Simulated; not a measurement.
Take a 12-atom supercell of CoSi2 (space group Fm-3m, No. 225; a = 5.3121 Å; non-magnetic) at its relaxed geometry as the base.

Method: PBEsol, PAW, 420 eV (without spin-orbit coupling).

One neutral defect a cell, atoms relaxed at fixed cell.

One change was made to it. Results:

The pressure increases by 3.1 GPa (0.1 GPa → 3.2 GPa); the largest displacement of a host atom from its site in the perfect cell is 0.09 Å.

Q: Name the change that was made.
A) Co on a Si site (antisite), symmetric start
B) H interstitial (started 2.30 Å from the nearest host atom)
C) Co vacancy, symmetric start

A: B, H interstitial (started 2.30 Å from the nearest host atom). For comparison, the pressure in the other runs: Co on a Si site (antisite), symmetric start gives -1.8 GPa; Co vacancy, symmetric start gives -4.7 GPa.

The magnetic state is the one reached from the starting moments; the real material's order can differ, and small cells can't hold many antiferromagnetic ones. The cell is small, so the values are those of an ordered compound at a high defect concentration; dilute-limit values will differ. Defects with a symmetric start kept the site's symmetry and may sit on a saddle; the others started slightly shaken. Starting moments died away, wholly or in part, for H interstitial (started 2.30 Å from the nearest host atom), the base, Co on a Si site (antisite) and Co vacancy; another magnetic solution may exist. Spin-polarised in the final run: H interstitial (started 2.30 Å from the nearest host atom), Co on a Si site (antisite) and Co vacancy; the other runs are not. An odd electron count without spin: CoSi2.
